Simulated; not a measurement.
PbF2: response to strain

The parent structure is PbF2 in the fluorite structure (space group Fm-3m, No. 225; a = 6.001 Å). Axes: x, y, z lie along the cube axes.

Strains are applied to the cell and any free atomic positions relax.

Computed with an electronic-structure code, PBE, PAW, cutoff 420 eV, no SOC.

Notes on the quantities. energy relative to the base: free energy F.

```tsv
uniaxial strain ε_zz (%)	energy relative to the base (meV/atom)
0	0.0
0.5	0.1
1	?
2	2.2
2.5	3.5
3	5.0
```

**Question.** Fit ΔE = Aε² + Bε³ (ε in %) to the rows shown and predict the withheld row.

**Answer.** Least squares on the printed values gives A = 0.549 and B = 0.0027 meV/atom (largest residual 0.0 meV/atom); this predicts 0.6 meV/atom, and the run gives 0.6 meV/atom, in agreement.

No phonon test of stability was made.
